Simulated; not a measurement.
Input and output of a self-consistent single point for CuCl (F-43m, 2 atoms in the cell) (unnamed code).

Level of theory: PBE+U, PAW files (plane waves; the unnamed code).

```
CELL_PARAMETERS angstrom
      0.00000     2.75667     2.75667
      2.75667     0.00000     2.75667
      2.75667     2.75667     0.00000
ATOMIC_POSITIONS crystal
  Cu 0.00000 0.00000 0.00000
  Cl 0.25000 0.25000 0.25000
```

Reference input (self-consistent single point, DFT, PBE, plane waves, PAW files): basis.ecutwfc = 420 eV; kpoints.mp_grid.grid = 8 8 8; hamiltonian.xc = pbe; hamiltonian.pseudopotentials = {kind: paw} (the program's default PAW files); scf.occupations.method = fermi_dirac; scf.occupations.width = 0.02 eV. This run's input differs from it in these lines:

Unnamed-code input:
```diff
@@ -15,2 +15,6 @@
   pseudopotentials: { paw: { folder: ./paw }, kind: paw }
+  hubbard:
+    sites:
+      - { species: Cu, l: d, u_eff: 8.0 }
+    projectors: ortho-atomic
 scf:
```

The program printed (abridged):

```
SCF iter   1: F=—  HF=-7706.217026 eV  |F-HF|=—  |Δ(HF+E_count)|=         —  Δρ=9.90e-2  dr2=3.46e0  ethr=3.10e-3  ⟨swp⟩=5.2  Hψ=2691  notcnv=0
all-band conjugate gradients solve this SCF's bands
preconditioner: auto → none
SCF iter   2: F=—  HF=-7705.813837 eV  |F-HF|=—  |Δ(HF+E_count)|=   4.03e-1  Δρ=9.81e-2  dr2=2.16e0  ethr=3.10e-3  ⟨swp⟩=4.5  Hψ=1445  notcnv=0
   [... lines left out ...]
SCF iter   7: F=—  HF=-7705.194275 eV  |F-HF|=—  |Δ(HF+E_count)|=   2.24e-4  Δρ=7.71e-4  dr2=1.67e-4  ethr=4.00e-6  ⟨swp⟩=2.8  Hψ=720  notcnv=0
SCF iter   8: F=—  HF=-7705.194240 eV  |F-HF|=—  |Δ(HF+E_count)|=   3.54e-5  Δρ=2.47e-5  dr2=2.08e-7  ethr=6.43e-7  ⟨swp⟩=2.0  Hψ=684  notcnv=0
SCF iter   9: F=—  HF=-7705.194252 eV  |F-HF|=—  |Δ(HF+E_count)|=   1.17e-5  Δρ=4.30e-6  dr2=5.74e-9  ethr=3.85e-10  ⟨swp⟩=6.2  Hψ=2460  notcnv=0
SCF iter  10: F=-7705.194252 eV  HF=-7705.194252 eV  |F-HF|=2.00e-10  |Δ(HF+E_count)|=   2.13e-9  Δρ=8.24e-7  dr2=2.97e-10  ethr=2.21e-11  ⟨swp⟩=2.0  Hψ=1724  notcnv=0
SCF 1 converged in 10 iterations: F = -7705.194252 eV  dr2 = 2.97e-10
Free energy (F): -7705.194252 eV
Internal energy: -7705.194252 eV  (E = F + TS)
E sigma→0 (E₀):  -7705.194252 eV
Fermi energy:    5.844174 eV
--- Forces (eV/Å), atoms counted from 1 ---
  atom   1  Cu    -0.00000000     0.00000000     0.00000000
  atom   2  Cl    -0.00000000     0.00000000     0.00000000
--- Stress (GPa, compression-positive) ---
       -0.052804       0.000000      -0.000000
        0.000000      -0.052804       0.000000
       -0.000000       0.000000      -0.052804
  P = ⅓ Tr σ = -0.0528 GPa (-0.528 kbar)
  The stress holds the Pulay correction. Without it, at fixed plane waves, as pw.x and ABINIT print it: P = -0.1562 GPa
Occupation matrices written to occupation_matrices
```

The run converged in 10 iterations. Against the reference run the pressure goes from -2.13 to -0.05 GPa and the gap on the mesh goes from 0.441 to 2.407 eV.

The starting cell has typed, rounded lattice constants, without a prior relaxation at this level. Its lattice was rescaled by a random factor within 2.5 % of one. Spin polarisation is off. The U value is a test value, and it acts on the full d shell of Cu⁺. The unnamed code's pressure includes its estimate of the finite-basis (Pulay) stress.
